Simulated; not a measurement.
Uncharged defects in Ge (diamond): r2SCAN from PBE

Each row is the formation energy of a neutral defect, or of all the defects in the cell together where there are several, against the perfect crystal and the reservoirs named with it. Values in eV. V_X is an empty X site, X_Y an X atom on a Y site, X_i an atom off the sites. Rows that turn metallic or change their spin order or moment between the two levels are left out.

All numbers come from an electronic-structure code, plane waves with PAW, the program's default PAW set, cutoff 420 eV, 500 eV for r2SCAN. The structures are at rest with PBE and D3(BJ) dispersion, within the held lattices; other levels are single points on them. Neutral cells; Fermi-Dirac smearing of at most 0.10 eV in the solids, energies taken to zero width. The lattices are those relaxed with PBE and D3(BJ), so at other levels the solids can be strained, which adds to the spread. A dispersion term (D3(BJ), or D4 for r2SCAN) was computed beside these levels and is taken off the energies wherever the name lacks it. The PAW files were made for PBE and serve at the other functionals too. Space groups of crystals are read within 0.01 Å. Static lattices, no vibrational contributions. The runs are scalar-relativistic, without spin-orbit coupling. No correction for cell size.
- The cell is small for its defects, so this is an ordered compound on the host's lattice rather than an isolated defect (row 1; row 3).
- Mesh and cell size may move defect energies by 0.1 eV or more (row 2; row 4; row 5; row 6; row 7; row 8).
- The start was symmetric or nearly so, and less symmetric positions may have been missed (row 2; row 4; row 5; row 6; row 7; row 8).
- A relaxation starts from a structure prepared with the learned potential CHGNet (all rows).

```csv
system,spin state with PBE,PBE,r2SCAN
1. 4 Ga_Ge (64 sites; 4.1 Å apart; Ga (Cmce)),solids without spin,0.47,0.44
2. Sn_Ge (54 sites; Sn (white tin)),solids without spin,0.26,0.02
3. 8 Ga_Ge (64 sites; 2.6 Å apart; Ga (Cmce)),solids without spin,1.62,1.65
4. Zn_Ge (64 sites; Zn (hcp)),solids without spin,0.70,0.85
5. Cu_Ge (64 sites; Cu (fcc)),no moments,1.13,1.49
6. Si_Ge (54 sites; Si (diamond)),solids without spin,0.10,[?]
7. Sn_i + 2 V_Ge (54 sites; V_Ge amid 4 Ge; Sn_i amid 6 Ge; 1.2 Å apart; Sn (white tin)),solids without spin,1.43,1.97
8. Ga_Ge (64 sites; Ga (Cmce)),no moments,0.04,0.00
```

Problem. What does a linear fit of the r2SCAN value to the PBE value predict for the withheld row, and how well does it hold?

Solution. With x = the PBE value and y = the r2SCAN value, the seven complete rows give Σx = 5.65, Σy = 6.42, Σx² = 6.7263, Σxy = 7.9808. The slope is b = (nΣxy − ΣxΣy)/(nΣx² − (Σx)²) = 1.292 and the intercept a = (Σy − bΣx)/n = -0.126 eV. The fitted rows themselves scatter about the line by 0.18 eV (root mean square; median size 0.16), most for row 3 (-0.32). For row 6, x = 0.10 gives y = -0.126 + (1.292) × (0.10) = 0.00 eV. The run itself gives 0.14 eV, so the line misses by 0.14 eV.
